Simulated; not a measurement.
A structure of (CdS)7/(CdSe)5 zinc blende (111) superlattice on InP (CdS and CdSe held in this type, which need not be the stable form) off equilibrium:

```
CELL_PARAMETERS angstrom
      4.21436     0.00000     0.00000
     -2.10718     3.64974     0.00000
      0.00000     0.00000    42.38155
ATOMIC_POSITIONS crystal
  Cd 0.00000 0.00000 0.00000
  S  0.00000 0.00000 0.06055
  Cd 0.33333 0.66667 0.08073
  S  0.33333 0.66667 0.14127
  Cd 0.66667 0.33333 0.16146
  S  0.66667 0.33333 0.22200
  Cd 0.00000 0.00000 0.24218
  S  0.00000 0.00000 0.30273
  Cd 0.33333 0.66667 0.32291
  S  0.33333 0.66667 0.38346
  Cd 0.66667 0.33333 0.40364
  S  0.66667 0.33333 0.46419
  Cd 0.00000 0.00000 0.48437
  S  0.00000 0.00000 0.54491
  Cd 0.33333 0.66667 0.56510
  Se 0.33333 0.66667 0.63033
  Cd 0.66667 0.33333 0.65208
  Se 0.66667 0.33333 0.71731
  Cd 0.00000 0.00000 0.73906
  Se 0.00000 0.00000 0.80429
  Cd 0.33333 0.66667 0.82604
  Se 0.33333 0.66667 0.89127
  Cd 0.66667 0.33333 0.91302
  Se 0.66667 0.33333 0.97825
```

Calculation: PBE (plane waves to 420 eV, PAW). Scalar-relativistic, without spin–orbit coupling. Its k-point mesh 9×9×1, Fermi–Dirac width 0.01 eV.

What forces act on the atoms (eV/Å, in the order given), and what is the pressure?


```tsv
atom	Fx	Fy	Fz
Cd1	0.000	0.000	0.242
S2	0.000	0.000	0.149
Cd3	0.000	0.000	-0.119
S4	0.000	0.000	0.127
Cd5	0.000	0.000	-0.126
S6	0.000	0.000	0.126
Cd7	0.000	0.000	-0.126
S8	0.000	0.000	0.126
Cd9	0.000	0.000	-0.126
S10	0.000	0.000	0.126
Cd11	0.000	0.000	-0.127
S12	0.000	0.000	0.126
Cd13	0.000	0.000	-0.130
S14	0.000	0.000	0.165
Cd15	0.000	0.000	0.177
Se16	0.000	0.000	-0.559
Cd17	0.000	0.000	0.537
Se18	0.000	0.000	-0.544
Cd19	0.000	0.000	0.542
Se20	0.000	0.000	-0.543
Cd21	0.000	0.000	0.544
Se22	0.000	0.000	-0.544
Cd23	0.000	0.000	0.550
Se24	0.000	0.000	-0.595
```

Pressure: 0.88 GPa.
